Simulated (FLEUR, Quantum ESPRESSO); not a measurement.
A FLEUR input for a self-consistent single point of Pt₃Ti (P1, 4 atoms in the cell) (DFT, PBE, all-electron FLAPW (FLEUR), scalar-relativistic valence):

Input of the input generator:

```
Pt3Ti FLAPW
&input film=f /
1.0000000000 0.0000000000 0.0000000000
0.0000000000 1.0000000000 0.0000000000
0.0000000000 0.0000000000 1.0000000000
7.4077264085
1.0 1.0 1.0

4
22 -0.0062980000 0.0137430000 0.0128030000
78 0.0102210000 0.4885020000 0.4920370000
78 0.4883600000 0.0102460000 0.4928190000
78 0.5077170000 0.4875090000 0.0023410000

&comp jspins=1 /
&kpt div1=5 div2=5 div3=5 /
&end /
```

```xml
<?xml version="1.0" encoding="UTF-8" standalone="no"?>
<fleurInput fleurInputVersion="0.39">
   <comment>
      Pt3Ti FLAPW                                                                                         
   </comment>
   <calculationSetup>
      <cutoffs Kmax="4.4" Gmax="13.2" GmaxXC="13.2" numbands="0"/>
      <scfLoop itmax="100" minDistance="0.00001" maxIterBroyd="25" imix="Anderson" alpha="0.05" precondParam="0.0" spinf="2.0"/>
      <coreElectrons ctail="T" frcor="F" kcrel="0" coretail_lmax="0"/>
      <xcFunctional name="pbe" relativisticCorrections="F"/>
      <magnetism jspins="1"/>
      <soc l_soc="F" theta="0.0" phi="0.0" spav="F"/>
      <expertModes spex="0" secvar="F"/>
      <geometryOptimization l_f="T" forcealpha="1.0" forcemix="BFGS" epsdisp="0.00001" epsforce="0.00001"/>
      <ldaU l_linMix="F" mixParam="0.05" spinf="1.0"/>
   </calculationSetup>
   <cell>
      <bzIntegration valenceElectrons="60.0" mode="gauss" fermiSmearingEnergy="0.00367493">
         <kPointListSelection listName="default-1"/>
         <!-- k-points included here -->
         <xi:include xmlns:xi="http://www.w3.org/2001/XInclude" href="kpts.xml"> </xi:include>
      </bzIntegration>
      <!-- symmetry operations included here -->
      <xi:include xmlns:xi="http://www.w3.org/2001/XInclude" href="sym.xml"> </xi:include>
      <bulkLattice scale="1.0">
         <bravaisMatrix>
            <row-1>    7.4077264085000003     0.0000000000000000     0.0000000000000000</row-1>
            <row-2>    0.0000000000000000     7.4077264085000003     0.0000000000000000</row-2>
            <row-3>    0.0000000000000000     0.0000000000000000     7.4077264085000003</row-3>
         </bravaisMatrix>
      </bulkLattice>
   </cell>
   <atomSpecies>
      <species name="Titanium (Ti)" element="Ti" atomicNumber="22">
         <mtSphere radius="2.29" gridPoints="807" logIncrement="0.015"/>
         <atomicCutoffs lmax="10" lnonsphr="8"/>
         <electronConfig flipSpins="F">
            <coreConfig>(1s1/2) (2s1/2) (2p1/2) (2p3/2)</coreConfig>
            <valenceConfig>(3s1/2) (3p1/2) (3p3/2) (4s1/2) (3d3/2) (3d5/2)</valenceConfig>
            <stateOccupation state="(3d3/2)" spinUp="0.4" spinDown="0.4"/>
            <stateOccupation state="(3d5/2)" spinUp="0.6" spinDown="0.6"/>
         </electronConfig>
         <energyParameters s="4" p="4" d="3" f="4"/>
         <lo type="SCLO" l="0" n="3" eDeriv="0"/>
         <lo type="SCLO" l="1" n="3" eDeriv="0"/>
      </species>
      <species name="Platinum (Pt)" element="Pt" atomicNumber="78">
         <mtSphere radius="2.29" gridPoints="807" logIncrement="0.017"/>
         <atomicCutoffs lmax="10" lnonsphr="8"/>
         <electronConfig flipSpins="F">
            <coreConfig>(1s1/2) (2s1/2) (2p1/2) (2p3/2) (3s1/2) (3p1/2) (3p3/2) (4s1/2) (3d3/2) (3d5/2) (4p1/2) (4p3/2) (5s1/2) (4d3/2) (4d5/2) (4f5/2) (4f7/2)</coreConfig>
            <valenceConfig>(5p1/2) (5p3/2) (6s1/2) (5d3/2) (5d5/2)</valenceConfig>
            <stateOccupation state="(6s1/2)" spinUp="0.5" spinDown="0.5"/>
            <stateOccupation state="(5d3/2)" spinUp="1.8" spinDown="1.8"/>
            <stateOccupation state="(5d5/2)" spinUp="2.7" spinDown="2.7"/>
         </electronConfig>
         <energyParameters s="6" p="6" d="5" f="5"/>
         <lo type="SCLO" l="1" n="5" eDeriv="0"/>
      </species>
   </atomSpecies>
   <atomGroups>
      <atomGroup species="Titanium (Ti)">
         <relPos label="                   1">-.0062980000 .0137430000 .0128030000</relPos>
         <force calculate="T" relaxXYZ="TTT"/>
      </atomGroup>
      <atomGroup species="Platinum (Pt)">
         <relPos label="                   2">.0102210000 .4885020000 .4920370000</relPos>
         <force calculate="T" relaxXYZ="TTT"/>
      </atomGroup>
      <atomGroup species="Platinum (Pt)">
         <relPos label="                   3">.4883600000 .0102460000 .4928190000</relPos>
         <force calculate="T" relaxXYZ="TTT"/>
      </atomGroup>
      <atomGroup species="Platinum (Pt)">
         <relPos label="                   4">-.4922830000 .4875090000 .0023410000</relPos>
         <force calculate="T" relaxXYZ="TTT"/>
      </atomGroup>
   </atomGroups>
   <output dos="F" band="F" slice="F">
      <checks vchk="F" cdinf="F"/>
      <bandDOS minEnergy="-.5*Htr" maxEnergy="0.5*Htr" sigma="0.015" storeEVData="T"/>
      <vacuumDOS vacdos="F" integ="F" star="F" nstars="0" locx1="0.0" locy1="0.0" locx2="0.0" locy2="0.0" nstm="0" tworkf="0.0"/>
      <unfoldingBand unfoldBand="F" supercellX="1" supercellY="1" supercellZ="1"/>
      <plotting iplot="0" polar="F">
         <plot TwoD="T" vec1="  1.0  0.0  0.0" vec2="  0.0  1.0  0.0" vec3="  0.0  0.0  1.0" zero="  0.0  0.0  0.0" file="plot"/>
      </plotting>
      <chargeDensitySlicing numkpt="0" minEigenval="0.0" maxEigenval="0.0" nnne="0" pallst="F"/>
      <specialOutput eonly="F"/>
      <magneticCircularDichroism mcd="F" energyLo="-10.0" energyUp="0.0"/>
   </output>
  <!-- We include the file relax.xml here to enable relaxations (see documentation) -->
  <xi:include xmlns:xi="http://www.w3.org/2001/XInclude" href="relax.xml"> <xi:fallback/> </xi:include>
</fleurInput>
```

**Question.** Give the Quantum ESPRESSO input for the same structure, mesh, smearing and functional.

**Answer.** This is the input that was run; spellings and numerical settings could be chosen otherwise.

```fortran
&CONTROL
 calculation = 'scf'
 prefix = 'pwscf'
 outdir = './work'
 pseudo_dir = './'
 tprnfor = .true.
 tstress = .true.
/
&SYSTEM
 ibrav = 0
 nat = 4
 ntyp = 2
 ecutwfc = 60
 ecutrho = 660
 occupations = 'smearing'
 smearing = 'gauss'
 degauss = 0.0073499
/
&ELECTRONS
 conv_thr = 1.0d-9
 mixing_beta = 0.7
/
ATOMIC_SPECIES
Ti    47.8670  Ti.pbe-spn-rrkjus_psl.1.0.0.UPF
Pt   195.0840  Pt.pbe-n-rrkjus_psl.1.0.0.UPF
ATOMIC_POSITIONS {crystal}
Ti   -0.0062980000    0.0137430000    0.0128030000
Pt    0.0102210000    0.4885020000    0.4920370000
Pt    0.4883600000    0.0102460000    0.4928190000
Pt    0.5077170000    0.4875090000    0.0023410000
K_POINTS {automatic}
5 5 5  0 0 0
CELL_PARAMETERS {angstrom}
   3.9200000000     0.0000000000     0.0000000000
   0.0000000000     3.9200000000     0.0000000000
   0.0000000000     0.0000000000     3.9200000000
```

Basis, cutoffs, solver keys and any potentials are the target program's own. This input uses DFT, PBE, plane waves, PSlibrary ultrasoft (PBE) pseudopotentials.

The starting cell has typed, rounded lattice constants, without a prior relaxation at this level. Its atoms were displaced at random from the sites of space group no. 221.
